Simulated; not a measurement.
Base system: KNbO3 (space group P4mm, No. 99; a = 3.992 Å, c = 4.229 Å).

(Cell as relaxed with PBE.)

Levels (PAW, earlier PAW set): PBE (420 eV, scalar-relativistic without spin-orbit coupling); r2SCAN (500 eV, no SOC).

Each level relaxes its own structure.

```
base                      PBE    r2SCAN
-------------------  --------  --------
volume per atom      13.48 Å³  12.99 Å³
lattice parameter a   3.992 Å   3.975 Å
band gap              1.60 eV   2.01 eV
```

The change: a hydrostatic pressure of 0.9 GPa.

```json
[
 {"quantity": "gap character", "PBE": "indirect, A → Γ", "r2SCAN": "indirect, A → Γ"},
 {"quantity": "volume per atom", "PBE": "13.31 Å³", "r2SCAN": "12.89 Å³"},
 {"quantity": "band gap", "PBE": "1.60 eV", "r2SCAN": "2.01 eV"},
 {"quantity": "c/a ratio", "PBE": "1.047", "r2SCAN": "1.030"}
]
```

PBE's volume per atom lies 0.42 Å³ above r2SCAN's (3.3 %); PBE's band gap lies 0.41 eV below r2SCAN's; PBE's c/a ratio lies 0.0178 above r2SCAN's; the two agree on the gap character. Neither level is exact; r2SCAN is the comparison here, not a measurement.

Load acts through the strain it causes; cell and atoms are relaxed under it. Stability against distortions was not tested. This is not the structure that KNbO3 has at room temperature and ambient pressure.
